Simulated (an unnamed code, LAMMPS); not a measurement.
Crystalline Al, 1372 atoms, one frame of classical dynamics at 300 K, cell scaled from the potential's lattice parameter to the PBE one and held. Cell 28.29 × 28.29 × 28.29 Å, Al1372, 1372 atoms. Prepared with Mendelev's EAM (Al_mm.eam.fs) run with LAMMPS: 30 ps at 300 K at fixed volume, last frame. 

Basis: localised support functions (accuracy medium) on a full density matrix. k-points: zone centre alone; occupations: Fermi-Dirac, 0.10 eV; spin polarisation not allowed. Scalar-relativistic, no spin-orbit coupling.

Question: Estimate the energy and bonding that PBE, support functions at accuracy medium on the grid of 420 eV (unnamed code) returns for this input.

Answer: 
- energy of this one frame (with the electrons' smearing term) over the static perfect crystal, per atom: 40 meV/atom
- coordination (neighbours within 3.232 Å): 0.6 % 11-fold, 99.4 % 12-fold
- Al-Al bonds, mean ± spread: 2.863 ± 0.109 Å
- pressure (static part): 1.42 GPa
